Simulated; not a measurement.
**One base run on SrCd₂P₂ (P-3m1, 5 atoms in the cell) and variants with one or two settings moved**

```
CELL_PARAMETERS angstrom
      4.27582     0.00000     0.00000
     -2.13791     3.70297     0.00000
      0.00000     0.00000     7.39727
ATOMIC_POSITIONS crystal
  Sr 0.00000 0.00000 0.00000
  Cd 0.33333 0.66667 0.63000
  Cd 0.66667 0.33333 0.37000
  P  0.33333 0.66667 0.26000
  P  0.66667 0.33333 0.74000
```

Base run A: LDA (PW92), default PAW files made with PBE, self-consistent single point.

Its settings: kpoints.mp_grid.grid = 7 7 4; hamiltonian.xc = lda; hamiltonian.pseudopotentials = {kind: paw} (the program's default PAW files); scf.occupations.method = methfessel_paxton; scf.occupations.width = 0.272 eV.

The starting cell was generated: these elements placed on a structure prototype, without a prior relaxation; it need not be a known phase or ordering of this composition. Its lattice was rescaled by a random factor within 2.5 % of one. The program's pressure includes its estimate of the finite-basis (Pulay) stress. A gap is left out here, as mesh or smearing make it unsure.

ΔF is the free energy per atom less that of run A. 

Runs:
- B: scf.convergence.dr2_threshold: default (1e-07 eV) → 1e-12 eV
- C: crystal.symmetry.detect: default → false
- D: scf.mixing.algorithm: default (the program chose MSR1) → anderson; scf.mixing.ndim: default → 2
- E: scf.mixing.algorithm: default (the program chose MSR1) → broyden; scf.mixing.beta: default → 0.02
- F: scf.mixing.preconditioner: default (the program chose Resta) → kerker; scf.mixing.q_tf: default → 3

```json
[
 {"run": "A", "ΔF (meV/atom)": "0.00", "pressure (GPa)": "-2.37", "largest force (eV/Å)": "0.208", "k-points": "28"},
 {"run": "B", "ΔF (meV/atom)": "0.00", "pressure (GPa)": "-2.37", "largest force (eV/Å)": "0.208", "k-points": "28"},
 {"run": "C", "ΔF (meV/atom)": "0.00", "pressure (GPa)": "-2.37", "largest force (eV/Å)": "0.208", "k-points": "99"},
 {"run": "D", "ΔF (meV/atom)": "0.00", "pressure (GPa)": "-2.37", "largest force (eV/Å)": "0.208", "k-points": "28"},
 {"run": "E", "ΔF (meV/atom)": "0.00", "pressure (GPa)": "-2.37", "largest force (eV/Å)": "0.208", "k-points": "28"},
 {"run": "F", "ΔF (meV/atom)": "0.00", "pressure (GPa)": "-2.37", "largest force (eV/Å)": "0.208", "k-points": "28"}
]
```

Run E against A: The free energy stays essentially unchanged (within 1 meV/atom), the pressure stays at -2.37 GPa and the largest force stays at 0.208 eV/Å.

Keys are those of the program.
